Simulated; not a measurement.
```yaml
crystal:
  lattice:
    - [5.78828, -0.00067, 0.00725]
    - [-0.00066, 5.79339, -0.00510]
    - [0.01443, -0.01024, 11.66561]
  atoms:
    - { symbol: Cu, position: [0.01578, 0.01253, 0.98841] }
    - { symbol: Cu, position: [0.51062, 0.48252, 0.51147] }
    - { symbol: Cu, position: [0.99570, 0.49896, 0.25001] }
    - { symbol: Cu, position: [0.49993, 0.02785, 0.74984] }
    - { symbol: Cd, position: [0.49457, 0.99749, 0.25006] }
    - { symbol: Cd, position: [0.00050, 0.48656, 0.75005] }
    - { symbol: Sn, position: [0.99224, 0.99869, 0.50458] }
    - { symbol: Sn, position: [0.49603, 0.49732, 0.99563] }
    - { symbol: Se, position: [0.21145, 0.74519, 0.12012] }
    - { symbol: S, position: [0.72433, 0.24152, 0.62625] }
    - { symbol: Se, position: [0.24216, 0.28299, 0.38032] }
    - { symbol: Se, position: [0.74454, 0.78251, 0.87143] }
    - { symbol: Se, position: [0.28312, 0.75749, 0.62827] }
    - { symbol: Se, position: [0.78099, 0.25007, 0.12028] }
    - { symbol: S, position: [0.26080, 0.22444, 0.87402] }
    - { symbol: Se, position: [0.74724, 0.71387, 0.37927] }
```

Calculation: PBE (plane waves to 420 eV, PAW). Spin–orbit coupling is left out. Its k-point mesh 4×4×2, Fermi–Dirac width 0.01 eV.

Question: Give the composition and order of this alloy cell, and its volume, bond lengths and gap.

Answer: A 16-atom cell of Cu2CdSn(S,Se)4 started in the kesterite structure, site fractions S 0.250, Se 0.750, short-range order -0.11 among the nearest mixed sites of the first mixed sublattice (0 is random, a negative value favours unlike neighbours), space group P1 at the end.
The volume per atom comes out as 24.45 Å³. The Cu–Se bonds (within 1.22 times the sum of covalent radii) comes out as 2.453 Å on average, from 2.424 to 2.472 (12) and the Cd–Se bonds (within 1.22 times the sum of covalent radii) is 2.673 Å on average, from 2.669 to 2.679 (6). The Se–Sn bonds (within 1.22 times the sum of covalent radii) comes out as 2.625 Å on average, from 2.620 to 2.628 (6), the Cu–S bonds (within 1.22 times the sum of covalent radii) is 2.301 Å on average, from 2.300 to 2.301 (4) and the PBE gap over the mesh and listed points off it is closed or nearly so.
